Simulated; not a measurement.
Consider HgTe in the zinc blende structure (space group F-43m, No. 216).

```xyz
2
Lattice="0.0000 3.2549 3.2549 3.2549 0.0000 3.2549 3.2549 3.2549 0.0000" Properties=species:S:1:pos:R:3 pbc="T T T"
Te     4.8823     4.8823     4.8823
Hg     0.0000     0.0000     0.0000
```

Level of theory: PBEsol (PAW; 420 eV plane waves; without spin-orbit coupling).

Base values:

```
Item                  Result
-------------------  -------
Lattice parameter a  6.510 Å
Band gap                zero
```

Modification: a hydrostatic pressure of 0.7 GPa.

Question: What does the calculation give for the lattice parameter a and band gap after the change?

Answer: The lattice parameter a shrinks by 0.0344 Å (6.510 Å → 6.475 Å); the band gap stays zero.

Both final runs used a Γ-centred 9×9×9 k-mesh. Spin-orbit coupling, missing from the scalar runs, can matter with Hg and Te. Load acts through the strain it causes; cell and atoms are relaxed under it. Stability against distortions was not tested. All final runs are without spin polarisation. The zero gap is a property of the material: zinc blende HgTe is a semimetal with an inverted band order, whose valence and conduction bands touch at Γ by symmetry.
